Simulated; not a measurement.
## MoS2 under a change: tensor shear ε_yz = −0.14 %

The parent structure is MoS2 in the 2H-MoS2 type structure (space group P6_3/mmc, No. 194; a = 3.1494 Å, c = 12.0903 Å; layered, stacked along the Cartesian z axis). Axes: x lies along a and z along c of the hexagonal cell.

Perturbation: tensor shear ε_yz = −0.14 % (engineering shear γ = -0.0028); the atoms relax in the strained cell.

The values are results of DFT with PBE-D3(BJ), PAW potentials and a 420 eV plane-wave cutoff, no spin-orbit coupling, not measurements. Settings: 12×12×3 k-points, 0.05 eV Fermi–Dirac smearing.

- Volume per atom: 17.31 Å³ (base 17.31 Å³)
- Space group: C2/m (No. 12) (base P6_3/mmc (No. 194))
- Shortest interatomic distance: 2.399 Å (base 2.400 Å)
- Energy relative to the base (free energy F): 0.0 meV/atom
- Pressure (mean of the normal stresses, compression positive): -0.01 GPa (base -0.01 GPa)
- Band gap: 0.78 eV (base 0.78 eV)
- Gap character: indirect, Γ → Γ–C (56 % along)
- Smallest direct gap: 1.70 eV (base 1.70 eV)
- Electron mass: 0.73 mₑ along y, 0.53 mₑ across (off the special points)
- Hole mass: 1.0 mₑ along z, 0.61 mₑ across (at Γ) (base 1.0 mₑ along c, 0.61 mₑ across (at Γ))
- Valence-band top at Γ (three highest levels, from the VBM): 0.00, -1.11, -1.28 eV (base 0.00, -1.11, -1.28 eV)
- Stress (xx, yy, zz, yz, xz, xy; compression positive): (-0.01, -0.01, -0.01, 0.07, 0.00, 0.00) GPa

Effective masses come from finite differences of ±0.01 Å⁻¹. Whether these cells are dynamically stable was not tested. k-point labels follow each cell's own Brillouin zone.
